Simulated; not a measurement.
The reference is SnS2 in the CdI2 type structure (space group P-3m1, No. 164; a = 3.661 Å, c = 5.964 Å; layered, stacked along the Cartesian z axis). Axes: x lies along a and z along c of the hexagonal cell.

Method: r2SCAN+rVV10 (PAW; 500 eV plane waves; without spin-orbit coupling).

Strains are applied to the cell and any free atomic positions relax; under stress the whole cell relaxes.

One change was made to it. Results:

```csv
quantity,base,after
shortest interatomic distance,257.1 pm,251.9 pm
band gap,1.76 eV,1.36 eV
```

**Question.** Name the change that was made.
A. tensor shear ε_xy = +3.91 %
B. uniaxial stress, 8 GPa tension along x
C. uniaxial strain ε_xx = −0.84 %
D. uniaxial stress, 2 GPa tension along x

**Answer.** A, tensor shear ε_xy = +3.91 %. For comparison, the band gap in the other runs: uniaxial stress, 2 GPa tension along x gives 1.58 eV; uniaxial stress, 8 GPa tension along x gives 0.80 eV; uniaxial strain ε_xx = −0.84 % gives 1.76 eV.

Stability under load was not tested beyond the relaxation.
